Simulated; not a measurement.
# Ru: element substitutions

Base system: Ru in the hcp (Mg type) structure (space group P6_3/mmc, No. 194; a = 2.7046 Å, c = 4.2601 Å).

Each row replaces one element on all its sites; cell and atoms are relaxed.

All numbers come from r2SCAN/PAW, scalar-relativistic without spin-orbit coupling.

```json
[
 {"case": "base", "lattice parameter a": "270.5 pm", "c/a ratio": "1.575"},
 {"case": "Ru → Pd", "lattice parameter a": "273.9 pm", "c/a ratio": "1.685"},
 {"case": "Ru → Te", "lattice parameter a": "409.5 pm", "c/a ratio": "1.059"},
 {"case": "Ru → Ir", "lattice parameter a": "272.7 pm", "c/a ratio": "1.624"},
 {"case": "Ru → P", "lattice parameter a": "329.9 pm", "c/a ratio": "0.970"}
]
```

Swap products start from the parent's structure and symmetry; they can be hypothetical, and stability was not tested.
